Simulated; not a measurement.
We consider chalcopyrite LiInTe2, described by BLYP (PAW).

Input file:

Input:
```yaml
crystal:
  lattice:
    - [-3.2819164457, 3.2819164457, 6.4594417412]
    - [3.2819164457, -3.2819164457, 6.4594417412]
    - [3.2819164457, 3.2819164457, -6.4594417412]
  atoms:
    - { symbol: Li, position: [0.0, 0.0, 0.0] }
    - { symbol: Li, position: [0.75, 0.25, 0.5] }
    - { symbol: In, position: [0.5, 0.5, 0.0] }
    - { symbol: In, position: [0.25, 0.75, 0.5] }
    - { symbol: Te, position: [0.875, 0.8815716847, 0.5065716847] }
    - { symbol: Te, position: [0.1184283153, 0.625, -0.0065716847] }
    - { symbol: Te, position: [0.375, 0.3684283153, 0.4934283153] }
    - { symbol: Te, position: [0.6315716847, 0.125, 1.0065716847] }
basis:
  ecutwfc: 520
  ecutrho_ratio: 4
  xc_grid: 2
kpoints:
  mp_grid: { grid: [8, 8, 8] }
hamiltonian:
  xc: blyp
  dispersion: none
  pseudopotentials: { kind: paw }
scf:
  occupations: { method: fermi_dirac, width: 0.01 }
output:
  forces: true
  stress: true
  eigenvalues: true
relax:
  f_tol: 0.004
  escape_saddle: false
  max_steps: 80
  cell: { stress_tol: 0.02, fix: [volume] }
```

The run printed, among other lines:

```
Relaxation: its limit of steps is 80 (relax.max_steps)
Crystal: 8 atoms, lattice volume = 278.298 Å³
Basis set: ecut = 520 eV, 7497 PW (Γ), exchange–correlation on 120×120×120 points (8 copies of the dense FFT grid, shifted against one another)
Bands: 58, of which v1, the nominal top of the filled ones, is band 48 counted from 1 (47 counted from 0)
Symmetry: 8 space group operations
Space group: I-42d (ITA 122), of the structure as read, at distance tolerance 6.5e-5 Å
k-points: 59 of 512 (time reversal used)
Functional: x = b88, c = lyp
SCF iter   1: F=—  HF=-39632.319112 eV  |F-HF|=—  |Δ(HF+E_count)|=         —  Δρ=3.45e-3  dr2=2.90e-2
SCF iter   2: F=—  HF=-39632.307705 eV  |F-HF|=—  |Δ(HF+E_count)|=   1.14e-2  Δρ=1.93e-3  dr2=7.51e-3
  ...
SCF 1 converged in 7 iterations: F = -39632.305667 eV  dr2 = 2.16e-8
Crystal: 8 atoms, lattice volume = 278.298 Å³
Initial density: handed on by an earlier stage of this run
SCF 2 converged in 5 iterations: F = -39632.297544 eV  dr2 = 3.08e-7
  ...
Crystal: 8 atoms, lattice volume = 278.298 Å³
Basis set: ecut = 520 eV, 7513 PW (Γ), exchange–correlation on 120×120×120 points (8 copies of the dense FFT grid, shifted against one another)
SCF 4 converged in 4 iterations: F = -39632.314299 eV  dr2 = 1.92e-9
Crystal: 8 atoms, lattice volume = 278.298 Å³
SCF 5 converged in 6 iterations: F = -39632.314317 eV  dr2 = 6.81e-12
Crystal: 8 atoms, lattice volume = 278.298 Å³
SCF iter   4: F=—  HF=-39632.314317 eV  |F-HF|=—  |Δ(HF+E_count)|=   5.49e-7  Δρ=8.36e-8  dr2=1.38e-11
SCF iter   5: F=-39632.314317 eV  HF=-39632.314317 eV  |F-HF|=1.46e-11  |Δ(HF+E_count)|=  1.53e-10  Δρ=4.06e-8  dr2=3.71e-12
SCF 6 converged in 5 iterations: F = -39632.314317 eV  dr2 = 3.71e-12
SCF converged after 5 iterations
Free energy (F): -39632.314317 eV
Internal energy: -39632.314317 eV  (E = F + TS)
E sigma→0 (E₀):  -39632.314317 eV
Fermi energy:    5.471368 eV
--- Forces (eV/Å), atoms counted from 1 ---
  atom   1  Li     0.00000000     0.00000000     0.00000000
  atom   2  Li     0.00000000    -0.00000000     0.00000000
  atom   3  In    -0.00000000    -0.00000000     0.00000000
  atom   4  In    -0.00000000     0.00000000     0.00000000
  atom   5  Te     0.00009878     0.00000000     0.00000000
  atom   6  Te     0.00000000    -0.00009878     0.00000000
  atom   7  Te    -0.00009878    -0.00000000    -0.00000000
  atom   8  Te     0.00000000     0.00009878     0.00000000
--- Stress (GPa, compression-positive) ---
        0.916885      -0.000000       0.000000
       -0.000000       0.916885      -0.000000
       -0.000000      -0.000000       0.917008
  P = ⅓ Tr σ = 0.9169 GPa (9.169 kbar)
```

The cell is one volume of an energy–volume scan, off the minimum.

The PAW data were made under PBE.

Note: the volume lies 9 % above that of the published cell.
